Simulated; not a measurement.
Base system: LaOF (space group P4/nmm, No. 129; a = 4.0401 Å, c = 5.7779 Å; a cell from a computed database, its experimental status unchecked). Axes: x, y, z lie along a, b, c of the conventional cell.

Perturbation: uniaxial stress, 8 GPa compression along x, with the cell and atoms free to relax against it.

Levels (PAW): PBEsol (420 eV, without spin-orbit coupling); r2SCAN (500 eV, no spin-orbit coupling); HSE06 (420 eV, without spin-orbit coupling).

At the geometry relaxed with PBEsol, these levels gave the following band gaps, in shuffled order: (a) 5.15 eV, (b) 6.44 eV, (c) 4.65 eV.

Problem. Match each gap to its level.

Solution. (a) r2SCAN; (b) HSE06; (c) PBEsol.

Single points use the geometry relaxed with PBEsol. HSE06 was sampled on its mesh, a few special points and the semilocal edge points, so its gap is an upper bound. Load acts through the strain it causes; cell and atoms are relaxed under it. Stability under load was not tested beyond the relaxation.
